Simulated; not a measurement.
The parent structure is MgS in the rock salt structure (space group Fm-3m, No. 225; a = 5.230 Å).

The other end (x = 1) is BeS in the rock salt structure (space group Fm-3m, No. 225; a hypothetical phase, not in the database extracts checked): 12.40 Å³/atom, gap 0.97 eV; this end may not be an ambient phase.

Level of theory: PBE/PAW, no spin-orbit coupling.

Base values:

- Electron mass: 0.29, 0.29, 0.52 mₑ (at X)

It is then changed as follows: Be replaces 25.0 % of the Mg, ordered in a cell of 8 atoms (starting symmetry Pmmm) and fully relaxed.

Tabulated Pauling electronegativity and covalent radius: Mg 1.31, 1.41 Å; Be 1.57, 0.96 Å.

Starting cell:

```
Mg3BeS4
1.0
    0.00000    -2.54631    -2.54631
   -5.09262     0.00000     0.00000
    0.00000     5.09262    -5.09262
S Mg Be
4 3 1
Direct
  0.00000   0.00000   0.00000
  0.50000   0.50000   0.75000
  0.00000   0.00000   0.50000
  0.50000   0.50000   0.25000
  0.00000   0.50000   0.00000
  0.50000   0.00000   0.75000
  0.00000   0.50000   0.50000
  0.50000   0.00000   0.25000
```

Problem. What happens to the hole mass?

Solution. The hole mass (principal values) comes out as 0.26, 0.89, 0.93 mₑ (at Γ).

Problem. How does this affect the electron mass?

Solution. The electron mass (principal values) becomes 0.31, 0.38, 0.42 mₑ (at X of the ordered cell's own orthorhombic zone, which is not the same label as the fcc X of the base, so the principal axes need not match one to one) (base: 0.29, 0.29, 0.52 mₑ (at X)).

Each cell is one ordered arrangement of few atoms, which overstates ordering effects compared with a random alloy. Effective masses come from finite differences of ±0.01 Å⁻¹. No symmetry-breaking start was tried, so stability is untested.
